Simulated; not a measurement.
BaSnO3 (Pm-3m): electron mass 0.204 mₑ, hole mass 1.93 mₑ, dielectric constants ε∞ = 5.21 and ε₀ = 24.7, effective LO phonon energy 48 meV (band masses from the program with r2SCAN, rigid bands, cell and atoms relaxed with PBEsol; dielectric constants and zone-centre modes from PBE on its own relaxed cell).

Problem. Estimate a shallow donor's binding energy, its radius and the Mott density in the hydrogenic model.

Solution. E_d = 13.606 eV × m/ε₀² = 4.55 meV and a = 0.0529 nm × ε₀/m = 6.41 nm; n^(1/3) a = 0.26 gives 6.7e16 cm⁻³. The orbit spans many cells, so the model is sensible.

Problem. Bracket the exciton binding energy.

Solution. The reduced mass is 0.184 mₑ, which gives 4.11 meV with ε₀ and 92.5 meV with ε∞. The phonon energy lies between the two, so neither limit holds, and the model's value lies between them.

Isotropic masses (harmonic means over directions) and a parabolic band; the masses carry the functional's gap error.
